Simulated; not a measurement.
The slab is C(100) 2x1 dimer surface, 2 rows of 3 dimers, 6 layers, bottom layer H-capped and fixed, every top atom capped by H; cell 10.1 x 7.5 Å; about 4 Å thick over the host's atoms, 24 atoms held. All values below come from PBE-D3(BJ) (plane waves to 420 eV, PAW). k mesh 1 x 2 x 1. The slab states were run without spin polarisation. Results hold for this slab, coverage and mesh. Barriers come from a climbing-image nudged elastic band between relaxed ends, or a saddle search from its top (force threshold 0.05 eV/Å), without zero-point or thermal terms. The ends were relaxed from one prepared geometry each.

Consider this step: SiF4 exchanges a ligand with a surface C-H group and HF forms.

Top of the path, atoms near the reaction:

```
atom    x (Å)  y (Å)  z (Å)
------  -----  -----  -----
C(5)    4.398  1.890  4.688
C(17)   2.675  3.135  6.359
C(19)   3.055  4.400  5.553
C(21)   4.397  4.400  4.686
H(30)   3.048  3.114  7.382
H(46)   3.104  5.670  7.377
C(48)   6.111  0.609  6.355
C(50)   5.743  1.880  5.578
C(51)   8.107  1.884  5.536
C(52)   6.915  1.893  4.607
H(63)   5.690  0.560  7.365
C(64)   6.127  3.120  6.454
C(65)   7.808  3.154  6.353
C(66)   5.745  4.419  5.566
C(67)   8.107  4.408  5.528
C(68)   6.918  4.395  4.602
C(70)   6.913  3.143  3.783
H(78)   8.303  3.165  7.328
H(79)   5.136  3.766  7.225
C(80)   6.124  5.686  6.355
H(95)   5.722  5.742  7.367
Si(a0)  6.020  2.916  8.560
F(a1)   4.862  2.017  9.215
F(a2)   6.707  4.122  9.363
F(a3)   7.214  1.849  8.800
F(a4)   4.613  4.162  8.215
```

A partial Hessian moves only the atoms 50, 64, 65, 66, 79, a0, a1, a4; the rest stay at rest.

### Question
What modes does it give at the top, and is this a first-order saddle within these atoms?

### Answer
935i, 124, 200, 268, 310, 370, 408, 534, 582, 655, 704, 738, 774, 869, 871, 925, 940, 960, 987, 1026, 1064, 1081, 1181, 1585 cm^-1. One clearly imaginary mode, so it is.

### Question
At the start the same atoms give 27, 180, 213, 229, 286, 469, 562, 653, 688, 723, 828, 898, 910, 935, 964, 968, 1000, 1039, 1087, 1121, 1136, 1220, 1244, 2995 cm^-1. What is the zero-point correction to the barrier?

### Answer
Zero-point correction -0.20 eV, half the sum of the real modes at the top less that at the start, which turns the barrier of 3.24 eV into 3.04 eV.
